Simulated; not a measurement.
Consider a (001) superlattice of 3 layers of BaO and 3 of YAs (both in the rock salt type), in-plane lattice that of YAs; the cell holds Ba3O3Y3As3.

Method: PBE (plane waves to 420 eV, PAW). No spin–orbit coupling. Its k-point mesh 9×9×2, Fermi–Dirac width 0.05 eV. The period and the atoms' heights were relaxed at a fixed in-plane lattice within the symmetry P4/mmm, so in-plane polar shifts of the stretched BaO were not tried.

Task: Predict its period.

Result: period: 17.04 Å
in-plane lattice vector: 4.119 Å
strain of bulk BaO held on this lattice, in plane and along the normal: +4.52 %, then -3.12 %
